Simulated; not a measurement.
A structure of Bi-slab on hBN (a run towards one local minimum of the spacing) (the planes next to the gap being B/N below and Bi above; layers strained to one cell) off equilibrium:

```yaml
crystal:
  lattice:
    - [4.34540, 0.00000, 0.00000]
    - [-2.17270, 3.76323, 0.00000]
    - [0.00000, 0.00000, 30.50000]
  atoms:
    - { symbol: B, position: [0.33333, 0.33333, 0.29508] }
    - { symbol: B, position: [0.66667, 0.00000, 0.29508] }
    - { symbol: B, position: [0.00000, 0.66667, 0.29508] }
    - { symbol: N, position: [0.33333, 0.00000, 0.29508] }
    - { symbol: N, position: [0.66667, 0.66667, 0.29508] }
    - { symbol: N, position: [0.00000, 0.33333, 0.29508] }
    - { symbol: Bi, position: [0.00000, 0.00000, 0.39672] }
    - { symbol: Bi, position: [0.33333, 0.66667, 0.44918] }
    - { symbol: Bi, position: [0.66667, 0.33333, 0.52459] }
    - { symbol: Bi, position: [0.00000, 0.00000, 0.57705] }
    - { symbol: Bi, position: [0.33333, 0.66667, 0.65246] }
    - { symbol: Bi, position: [0.66667, 0.33333, 0.70492] }
```

These are PBE (plane waves to 420 eV, PAW) values and carry that method's errors. Spin–orbit coupling is left out. Its k-point mesh 12×12×1, Fermi–Dirac width 0.05 eV. A dipole correction is on.

Question: What forces act on the atoms (eV/Å, in the order given)?

Answer: 
| atom | Fx | Fy | Fz |
|---|---|---|---|
| B1 | 0.028 | 0.032 | -0.035 |
| B2 | -0.042 | 0.008 | -0.035 |
| B3 | 0.014 | -0.040 | -0.035 |
| N4 | 0.081 | 0.018 | -0.207 |
| N5 | -0.025 | -0.079 | -0.207 |
| N6 | -0.056 | 0.062 | -0.207 |
| Bi7 | 0.000 | 0.000 | -0.329 |
| Bi8 | 0.000 | 0.000 | 0.496 |
| Bi9 | 0.000 | 0.000 | -0.432 |
| Bi10 | 0.000 | 0.000 | 0.436 |
| Bi11 | 0.000 | 0.000 | -0.419 |
| Bi12 | 0.000 | 0.000 | 0.975 |
